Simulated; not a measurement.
The parent structure is BP in the zinc blende structure (space group F-43m, No. 216).

```xyz
2
Lattice="0.0000 2.2601 2.2601 2.2601 0.0000 2.2601 2.2601 2.2601 0.0000" Properties=species:S:1:pos:R:3 pbc="T T T"
B      0.0000     0.0000     0.0000
P      1.1300     1.1300     1.1300
```

Cartesian axes are those of the cell as printed.

Computed with PBEsol, no spin-orbit coupling.

Modification: the cell is compressed by 1.50 % along z with no lateral relaxation, atoms relaxed at fixed cell.

Question: Predict the stress tensor and what it implies for the stiffness.

Answer: Stress of the strained cell less that of the base (GPa, compression positive):
```
   1.31    0.00    0.00
   0.00    1.31    0.00
   0.00    0.00    5.28
```

Then −Δσ_ii/ε with ε = -0.0150 gives secant stiffness values (nonlinear terms included at this strain): C33 ≈ 352 GPa, C13 ≈ 87 GPa and C23 ≈ 87 GPa.

No phonon test of stability was made.
